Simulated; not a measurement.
**The (322) surface of fcc Ir in its 1x1 cell, outermost plane spacing 0.47 Å in the ideal cut**

Level of theory: PBE (plane waves to 420 eV, PAW).

Slab: 23 atoms, 10.3 Å thick at the start (thin: gaps and levels are the slab's own); k 14x4x1, smearing 0.1 eV, dipole-corrected; all atoms relaxed; start symmetry kept, larger cells not searched; no spin, no spin-orbit, no U.

```yaml
surface energy (mean of both faces): 2.58 J/m²
surface_energy_before_relaxation: 2.68 J/m²
work_function_of_the_top_face: 5.35 eV
energy_released_by_relaxation: 0.38 eV
cost: roughly 50 core-minutes
```
